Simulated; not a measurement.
Take LiNbO3 (space group R-3c, No. 167) as the base.

```cif
data_Li6Nb6O18
_chemical_formula_sum 'Li6 Nb6 O18'
_space_group_name_H-M_alt 'R-3c :H'
_space_group_IT_number 167
_space_group_name_Hall '-R 3 2"c'
_cell_length_a 5.18469
_cell_length_b 5.18469
_cell_length_c 13.68898
_cell_angle_alpha 90.000
_cell_angle_beta 90.000
_cell_angle_gamma 120.000
loop_
_atom_site_label
_atom_site_type_symbol
_atom_site_symmetry_multiplicity
_atom_site_Wyckoff_symbol
_atom_site_fract_x
_atom_site_fract_y
_atom_site_fract_z
_atom_site_occupancy
Li1 Li 6 a 0.00000 0.00000 0.25000 1
Nb1 Nb 6 b 0.00000 0.00000 0.00000 1
O1 O 18 e 0.37848 0.37848 0.25000 1
```
(The calculation used a cell of 10 atoms; values per cell refer to that cell.)

All numbers come from r2SCAN, PAW, 500 eV (spin-orbit coupling left out).

Before the change:

| Property | Value |
|---|---|
| Smallest direct gap | 3.09 eV |
| Pressure | 0.00 GPa |

It is then changed as follows: an isotropic linear strain of −0.64 %, atoms relaxed at fixed cell.

Problem. What happens to the smallest direct gap and pressure?

Solution. The smallest direct gap rises by 0.04 eV to 3.13 eV; the pressure (mean of the normal stresses, compression positive) goes from zero to 3.20 GPa.

This is the paraelectric high-temperature phase, held here by symmetry; at room temperature LiNbO3 is ferroelectric, in the polar space group R3c, and its gap differs.
